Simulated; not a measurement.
Surface energy of the (110) surface of zinc-blende InSb in its 1x1 cell (cut with top plane In + Sb, bottom plane In + Sb), outermost plane spacing 2.35 Å in the ideal cut, worked from total energies, which count from the potentials' own zero.

Calculation: PBE (plane waves to 420 eV, PAW).

Slab: 12 atoms, In6Sb6, 11.7 Å thick at the start; k 6x4x1, smearing 0.025 eV, dipole-corrected; all atoms relaxed; symmetry of the start imposed; no spin, no spin-orbit, no U.

```csv
quantity,value
"slab, In6Sb6",-72494.1342 eV
"bulk cell, InSb, on the slab's in-plane mesh",-12082.5838 eV
area of one face,31.153 Å²
```

Task: What surface energy follows, as the mean over the slab's two faces?

Result: the slab holds N = 6 bulk cells, so E(slab) − N·E(bulk) = 1.368 eV. Divided by 2A = 62.31 Å² this is 22.0 meV/Å², and with 1 eV/Å² = 16.02 J/m², γ = 0.35 J/m².
